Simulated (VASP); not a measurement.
## Si: transverse stress against strain

Si (diamond, Fd-3m, 20.441 Å³/atom and stress up to 0.01 GPa in the relaxed cell, cube axes along x, y and z) under a strain ε along a cube axis (axis z), the other axes held. PBE in VASP (plane waves, PAW), 480 eV, 10×10×10 Γ-centred mesh, Gaussian smearing 0.05 eV; ions are relaxed, or left where forces stay under 0.02 eV/Å, within the symmetry of each cell. Stress is positive for a compressed cell.

Here s stands for strain and y for stress xx.

| strain (%) | stress xx (GPa) |
|---|---|
| -3.00 | ? |
| -1.50 | 0.92 |
| -1.00 | 0.60 |
| -0.50 | 0.30 |
| 0.00 | 0.01 |
| 0.50 | -0.27 |
| 1.00 | -0.53 |
| 1.50 | -0.79 |

The 7 complete rows are fitted with a straight line, y against s. Means: s 0, y 0.034. About the means, the sum of products is -3.9800 and the sum of squares of s is 7.0000; the slope is their ratio. Least squares gives y = 0.034 - 0.5686·s. Residuals (row less fit): 0.033, -0.003, -0.018, -0.024, -0.020, 0.005, 0.029; standard error 0.026 (degrees of freedom: 5). The slope gives the elastic constant C12 = 56.9 ± 1.0 GPa (± standard error of the fit, which holds the terms cut off).

Problem. Predict the withheld y at s = -3.00 from the fit, and compare with the calculation.

Solution. y = 0.034 - 0.5686 × (-3.0) = 1.740 GPa. The calculation gives 1.94 GPa, 0.200 GPa above the prediction (7.3 % of the range of y in the table). The row lies outside the fitted rows, so this is an extrapolation. From the scatter of the fitted rows alone, a prediction at this place has a standard error of 0.040 GPa, so the miss is 5.0 times that.

A polynomial of degree 2 through the 12 other runs of the series gives 1.93 there, so most of the miss is curvature that the fit leaves out. Rows are the converged runs of the series near zero and its far end; series whose fitted rows scatter by over a few per cent of the range, as at a crossing or softening among them, aren't shown in this form, nor equations of state whose B0' disagrees with the runs' pressures. Most that stay on the fit to the last digits aren't either.
